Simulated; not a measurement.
A periodic model of amorphous Si33N40: The frame is taken from the quench, at a set temperature of 300 K (mean kinetic temperature of the stretch 325 K), run with the CHGNet potential and a short-range wall. N atoms were pushed apart under 1.9 Å during the dynamics, to hinder bonds among them. The volume is set by the preparation, not predicted. It is a model cell: composition and starting density were chosen by hand, and all elements were melted together. Formal charges leave 12 electrons over. Levels lie close to the Fermi energy in this frame, and no moments were tried. The stretch lasted under a few ps.

```
N40Si33
1.0
    9.43830     0.00000     0.00000
    0.00000     9.43830     0.00000
    0.00000     0.00000     9.43830
Si N
33 40
Direct
  0.42846   0.33963   0.55840
  0.13079   0.23863   0.50855
  0.83756   0.73727   0.38991
  0.06806   0.55170   0.24238
  0.33566   0.24289   0.30477
  0.53762   0.10443   0.88888
  0.03132   0.16712   0.80168
  0.81417   0.80291   0.10980
  0.47266   0.01925   0.19367
  0.15233   0.72254   0.53949
  0.43685   0.77117   0.02116
  0.44265   0.83891   0.50143
  0.76613   0.34461   0.86670
  0.18795   0.44956   0.72355
  0.34451   0.47839   0.08115
  0.98724   0.50423   0.46707
  0.11037   0.90973   0.98684
  0.91061   0.29692   0.25864
  0.26616   0.77899   0.24244
  0.76578   0.11934   0.64576
  0.69988   0.48077   0.59920
  0.31374   0.88270   0.75860
  0.60458   0.28588   0.13591
  0.25262   0.17639   0.01721
  0.08665   0.04907   0.26490
  0.05792   0.41644   0.94165
  0.74922   0.04267   0.30984
  0.63779   0.61426   0.91889
  0.78264   0.89194   0.85893
  0.47811   0.08779   0.54299
  0.04422   0.95957   0.56996
  0.83222   0.50789   0.12400
  0.47004   0.58896   0.65831
  0.40965   0.08777   0.35599
  0.16283   0.87320   0.66545
  0.13163   0.07353   0.91343
  0.23514   0.61091   0.17574
  0.81365   0.57989   0.49214
  0.98723   0.80579   0.47162
  0.42363   0.84398   0.17797
  0.91807   0.11503   0.24853
  0.40954   0.09111   0.02462
  0.75495   0.31751   0.67796
  0.10438   0.55614   0.59464
  0.74538   0.38266   0.22264
  0.42384   0.76407   0.66945
  0.89256   0.66519   0.19711
  0.69276   0.04845   0.80997
  0.63557   0.10575   0.18182
  0.12979   0.89408   0.16571
  0.74167   0.86210   0.28213
  0.69377   0.08871   0.47931
  0.54297   0.47674   0.51476
  0.12126   0.06840   0.44447
  0.36660   0.44288   0.70983
  0.28847   0.76243   0.42572
  0.98444   0.33019   0.41625
  0.28442   0.32906   0.44627
  0.27368   0.81448   0.92661
  0.12786   0.27243   0.68449
  0.93673   0.05949   0.66899
  0.63363   0.57771   0.74513
  0.23725   0.36006   0.98882
  0.93068   0.27426   0.89362
  0.42017   0.04165   0.72891
  0.44576   0.35454   0.19996
  0.47574   0.59004   0.00869
  0.66363   0.79733   0.99021
  0.61690   0.27791   0.94577
  0.20441   0.17196   0.19269
  0.78512   0.51489   0.95366
  0.92431   0.88908   0.98021
  0.99858   0.40585   0.12848
```

Computed with PBE, scalar-relativistic without spin-orbit coupling (plane waves to 420 eV, PAW). Sampling: the zone centre alone; Fermi-Dirac width 0.02 eV; no spin polarisation. One k-point is coarse where levels lie close to the Fermi energy, as here: forces can move by some tenths of an eV/Å on a denser mesh.

**Question.** What static pressure (without the ions' kinetic part) does the frame have on this sampling and cutoff?

**Answer.** 2.72 GPa

**Question.** Give the forces on the atoms.

**Answer.** 
```tsv
atom	Fx	Fy	Fz
Si1	0.50	0.33	1.22
Si2	-0.52	0.81	-1.43
Si3	-0.32	0.44	0.39
Si4	1.25	1.09	-1.66
Si5	0.65	-0.79	-3.42
Si6	-1.49	1.33	-2.03
Si7	-0.64	-1.38	-3.23
Si8	-0.43	2.81	0.35
Si9	-0.78	1.47	0.41
Si10	-1.16	2.25	0.90
Si11	-0.28	0.12	-3.08
Si12	1.52	-0.01	-0.60
Si13	-0.55	-0.43	-1.40
Si14	-1.30	-0.94	0.37
Si15	1.39	-0.84	1.41
Si16	-1.33	0.36	0.60
Si17	0.32	-1.43	-0.26
Si18	-0.64	-2.12	-0.69
Si19	-0.51	1.17	0.67
Si20	-0.59	1.52	-0.23
Si21	0.97	-0.68	0.61
Si22	1.92	0.76	0.47
Si23	0.22	-0.24	-0.07
Si24	-0.77	0.26	0.49
Si25	1.23	0.22	-0.43
Si26	0.82	0.10	0.04
Si27	0.47	0.60	0.45
Si28	0.06	0.84	-0.59
Si29	0.00	-1.00	-2.86
Si30	0.52	-1.14	-0.74
Si31	-0.95	-0.53	-1.95
Si32	-0.50	-1.16	-0.04
Si33	0.73	-0.76	0.42
N34	1.05	-0.15	-0.65
N35	-0.34	-2.14	-0.45
N36	1.75	0.88	0.82
N37	-0.81	-2.07	-0.50
N38	1.72	-0.37	-0.98
N39	0.82	0.27	0.08
N40	0.28	0.20	2.09
N41	-1.99	-0.20	-0.16
N42	1.95	-0.84	0.31
N43	-0.20	0.17	0.23
N44	0.83	0.23	0.21
N45	0.14	-1.18	-0.47
N46	-0.74	-1.76	0.61
N47	0.87	-1.99	1.19
N48	1.01	-0.08	-0.37
N49	-0.09	-0.24	0.08
N50	0.51	-0.25	3.28
N51	1.71	-1.05	-0.24
N52	-0.39	0.01	1.95
N53	-1.34	0.61	-0.40
N54	-0.18	-0.17	0.82
N55	-0.43	0.62	-0.50
N56	-0.63	-0.09	-1.63
N57	1.26	0.17	2.41
N58	-2.41	0.69	1.10
N59	-0.09	0.39	-0.09
N60	0.35	0.32	0.10
N61	-0.04	1.29	1.87
N62	-0.64	0.30	-0.66
N63	-0.06	-0.12	-0.62
N64	0.50	1.94	1.90
N65	0.45	0.81	1.62
N66	-1.25	0.74	-1.14
N67	-0.17	0.41	-0.19
N68	-0.12	-1.39	-0.55
N69	-0.83	-0.41	1.02
N70	-1.25	0.40	0.75
N71	0.13	-0.44	0.09
N72	-0.99	-0.92	1.13
N73	-0.13	2.37	1.86
```
(forces in eV/Å)
